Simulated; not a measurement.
Base system: HfO2 in the fluorite structure (space group Fm-3m, No. 225; a = 5.0585 Å).

Calculations: r2SCAN, without spin-orbit coupling.

For the base:

| Quantity | Result |
|---|---|
| Hole mass | 0.28 mₑ along k, 2.9 mₑ across (at X) |
| Shortest interatomic distance | 2.190 Å |

The change: hydrostatic tension (pressure −1 GPa).

Question: What does the calculation give for the hole mass and shortest interatomic distance after the change?

Answer: The hole mass remains 0.28 mₑ along k, 2.9 mₑ across (at X); the shortest interatomic distance goes up by 0.003 Å to 2.193 Å.

Spin-orbit coupling, missing from the scalar runs, can matter with Hf. The levels and masses belong to the bands next to the band gap. Load acts through the strain it causes; cell and atoms are relaxed under it. Effective masses come from finite differences of ±0.01 Å⁻¹. Along k means along the line from Γ to the band edge. Stability against distortions was not tested. This is not the structure that HfO2 has at room temperature and ambient pressure.
